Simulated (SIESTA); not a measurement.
Worked example: self-consistent single point of RbMg6Cu (Amm2, 8 atoms in the cell) in SIESTA.

Method: LDA PW92, numerical atomic orbitals DZP, PseudoDojo LDA standard norm-conserving potentials (rewritten from UPF to PSML) (SIESTA).

```
RbMg6Cu
1.0
    5.26295     0.00000     0.00000
    0.00000     3.26290     5.87026
    0.00000    -3.26290     5.87026
Rb Mg Cu
1 6 1
Direct
  0.50000   0.66741   0.66741
  0.50000   0.67244   0.16324
  0.50000   0.16324   0.67244
  0.00000   0.85620   0.30714
  0.00000   0.30714   0.85620
  0.00000   0.32646   0.32646
  0.00000   0.84616   0.84616
  0.50000   0.16094   0.16094
```

Reference input (self-consistent single point, DFT, GGA PBEsol, numerical atomic orbitals DZP, PseudoDojo PBEsol standard norm-conserving potentials (rewritten from UPF to PSML)): XC.functional = GGA; XC.authors = PBEsol; potentials = PseudoDojo PBEsol standard; PAO.BasisSize = DZP; PAO.EnergyShift = 0.01 Ry; MeshCutoff = 350 Ry; kgrid.MonkhorstPack = 4 3 3; OccupationFunction = FD; ElectronicTemperature = 100 meV; MaxSCFIterations = 150; SCF.Mixer.Method = Broyden; SCF.Mixer.Weight = 0.25. This run's input differs from it in these lines:

```diff
@@ -1,2 +1,2 @@
-# files in the folder: Rb.psml Mg.psml Cu.psml (PseudoDojo PBEsol standard)
+# files in the folder: Rb.psml Mg.psml Cu.psml (PseudoDojo LDA standard)
 SystemName  RbMg6Cu
@@ -29,4 +29,4 @@
 
-XC.functional                GGA
-XC.authors                   PBEsol
+XC.functional                LDA
+XC.authors                   PW92
 PAO.BasisSize                DZP
```

Log, with long lists cut:

```
        iscf     Eharris(eV)        E_KS(eV)     FreeEng(eV)     dDmax    Ef(eV) dHmax(eV)
   scf:    1   -13510.578621   -14888.382711   -14888.537999  2.334869 -0.482743189.026481
   scf:    2   -14786.459543   -15427.443510   -15427.563832  3.663205 -3.431862 98.746969
   scf:    3   -15574.608751   -15507.526213   -15507.652562  1.732605 -3.257891 63.033352
   scf:    4   -15580.692407   -15551.039755   -15551.137101  1.053682 -3.031475 27.497386
   scf:    5   -15556.082120   -15553.692397   -15553.795229  0.213972 -3.038744 21.969327
   [... 9 lines left out ...]
   scf:   15   -15560.462695   -15560.462693   -15560.586244  0.000047 -2.968499  0.002600
   scf:   16   -15560.462701   -15560.462697   -15560.586245  0.000049 -2.968546  0.001385
   scf:   17   -15560.462699   -15560.462698   -15560.586245  0.000012 -2.968575  0.000925
   scf:   18   -15560.462699   -15560.462699   -15560.586245  0.000007 -2.968595  0.000623
SCF Convergence by DM+H criterion
max |DM_out - DM_in|         :     0.0000070699
max |H_out - H_in|      (eV) :     0.0006228934
SCF cycle converged after 18 iterations

Using DM_out to compute the final energy and forces

siesta: E_KS(eV) =           -15560.4627

siesta: E_KS - E_eggbox =    -15560.4627

siesta: Atomic forces (eV/Ang):
     1   -0.000000   -0.000000    0.009075
     2   -0.000000    0.025637    0.117143
     3    0.000000   -0.025637    0.117143
     4   -0.000000   -0.076724    0.032404
     5   -0.000000    0.076724    0.032404
     6   -0.000000    0.000000   -0.054568
     7    0.000000   -0.000000   -0.101391
     8   -0.000000   -0.000000   -0.144251
   Tot   -0.000000    0.000000    0.007958
   Max    0.144251
   Res    0.056561    sqrt( Sum f_i^2 / 3N )
   Max    0.144251    constrained

   [... lines left out ...]
siesta: FreeEng =    -15560.586245
siesta: Cell volume =        201.614011 Ang**3
siesta:         -18.09976435        -17.93450117  kBar
   [... lines left out ...]

              0.103   0.125   0.075

mulliken: Qtot =       88.000

Mulliken Atomic Populations:
Atom #   charge [q] valence [e]  Species
     1     0.217490    8.782510  Rb
     2    -0.101134   10.101134  Mg
     3    -0.101134   10.101134  Mg
     4    -0.042363   10.042363  Mg
     5    -0.042363   10.042363  Mg
     6     0.123967    9.876033  Mg
     7    -0.278333   10.278333  Mg
     8     0.223869   18.776131  Cu
 Total    -0.000000
```

The run converged in 18 iterations. Against the reference run the pressure goes from -0.53 to -1.81 GPa and the largest force goes from 0.110 to 0.144 eV/Å. The reference run's forces sum to 0.044 eV/Å along z instead of zero, an error of the real-space grid, so the change in the largest force isn't resolved at this mesh cutoff.

The starting cell comes from a database of computed structures (which also holds hypothetical and non-ambient phases and stackings), without a prior relaxation at this level. Spin polarisation is off. Values carry the incompleteness of an atom-centred basis.
